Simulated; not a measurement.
The starting structures come from a database of crystals and need not be the phases stable at ambient conditions.

Given:

```
CELL_PARAMETERS angstrom
      4.01132     0.00000     0.00000
     -2.00566     3.47391     0.00000
      2.00566     1.15797     6.54588
ATOMIC_POSITIONS crystal
  Al 0.00048 0.00024 0.99928
  Ga 0.99973 0.49986 0.50041
  As 0.75031 0.87516 0.37453
  As 0.74945 0.37472 0.87583
```

Space group of this cell: R3m. The cell is taken as given.

Method: r2SCAN (plane waves, PAW).

The current runs along the normal of the first two printed vectors; no spin-orbit coupling. Scaled by the factor s: all lengths (ions clamped). Meshes 10×10×10 and 12×12 across the current in all rows.

| s | mean pressure (GPa) | slowest mid-gap decay constant κ (1/Å) |
|---|---|---|
| 0.98 | 5.2 | 0.107 |
| 1.00 | 0.1 | 0.087 |
| 1.02 | -3.8 | ? |

**Question.** Take the slope of the slowest mid-gap decay constant κ against ln s from the two given rows, extrapolate to s = 1.02, and say what the run there gives.

**Answer.** Slope = (0.107 − 0.087) / ln 0.98 = -0.990 1/Å. The line gives 0.087 + (-0.990) × ln 1.02 = 0.067 1/Å. The run gives 0.065 1/Å, 0.002 1/Å under the line, 12 % of the predicted step.
